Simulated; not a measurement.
**WSe2: Se → S**

The reference is WSe₂ in the 2H-MoS2 type structure (space group P6_3/mmc, No. 194; a = 3.2304 Å, c = 12.4106 Å; layered, stacked along the Cartesian z axis).

Perturbation: S takes the place of Se on all its sites, then cell and atoms are relaxed.

The values are results of DFT with PBEsol-D3(BJ), PAW potentials and a 420 eV plane-wave cutoff, without spin-orbit coupling, earlier PAW set, not measurements. Γ-centred 12×12×3 mesh, Fermi–Dirac width 0.05 eV.

| quantity | base | changed | shift |
|---|---|---|---|
| volume per atom | 18.69 Å³ | 16.49 Å³ | -2.206 Å³ |
| density | 10.12 g/cm³ | 8.32 g/cm³ | -1.795 g/cm³ |
| lattice parameter a | 3.230 Å | 3.115 Å | -0.1156 Å |
| c/a ratio | 3.842 | 3.780 | -0.062 |
| space group | P6_3/mmc (No. 194) | P6_3/mmc (No. 194) | – |
| shortest interatomic distance | 2.511 Å | 2.389 Å | -0.122 Å |
| band gap | 0.67 eV | 0.66 eV | -0.018 eV |
| smallest direct gap | 1.65 eV | 1.92 eV | +0.27 eV |
| electron mass (principal values) | 0.34, 0.39, 0.45 mₑ (off the special points) | 0.39, 0.45, 0.47 mₑ (off the special points) | – |
| hole mass (principal values) | 0.60, 0.60, 1.5 mₑ (at Γ) | 0.46, 0.46, 0.96 mₑ (at Γ) | – |
| valence-band top at Γ (three highest levels, from the VBM) | 0.00, -0.78, -1.48 eV | 0.00, -1.26, -1.60 eV | – |

Final structure:

```
CELL_PARAMETERS angstrom
      3.11489     0.00000     0.00000
     -1.55745     2.69758     0.00000
      0.00000     0.00000    11.77314
ATOMIC_POSITIONS crystal
  W  0.33333 0.66667 0.25000
  W  0.66667 0.33333 0.75000
  S  0.33333 0.66667 0.61646
  S  0.66667 0.33333 0.11646
  S  0.66667 0.33333 0.38354
  S  0.33333 0.66667 0.88354
```

Spin-orbit coupling, missing from the scalar runs, can matter with W. Masses are band curvatures over ±0.01 Å⁻¹ around the edge. No phonon test of stability was made.
